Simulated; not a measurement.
Consider PbClF (space group P4/nmm, No. 129; a = 4.068 Å, c = 7.193 Å). Axes: x, y, z lie along a, b, c of the conventional cell.

It is then changed as follows: uniaxial stress, 1 GPa tension along z; all other stress components relax to zero.

Levels (PAW): PBEsol (420 eV, spin-orbit coupling left out); PBEsol+SOC (420 eV, with spin-orbit coupling).

The geometry is relaxed with PBEsol.

| Item | Result |
|---|---|
| PBEsol smallest direct gap | 3.33 eV |
| PBEsol band gap | 3.26 eV |
| PBEsol electron mass | 0.35 mₑ along k, 0.49 mₑ across (at Z) |

Q: How does going to PBEsol+SOC change the smallest direct gap, band gap and electron mass?

A: The smallest direct gap falls by 0.29 eV, from 3.33 eV to 3.04 eV; the band gap falls by 0.31 eV, from 3.26 eV to 2.95 eV; the electron mass changes from 0.35 mₑ along k, 0.49 mₑ across (at Z) to 0.38 mₑ along k, 0.57 mₑ across (at Z).

Single points use the geometry relaxed with PBEsol. Differences between runs with and without spin-orbit coupling are approximate. With Pb present, leaving out spin-orbit coupling can change the band edges. Load acts through the strain it causes; cell and atoms are relaxed under it. Masses are band curvatures over ±0.01 Å⁻¹ around the edge. Along k means along the line from Γ to the band edge. Beyond what the load breaks, stability against distortions was not tested.
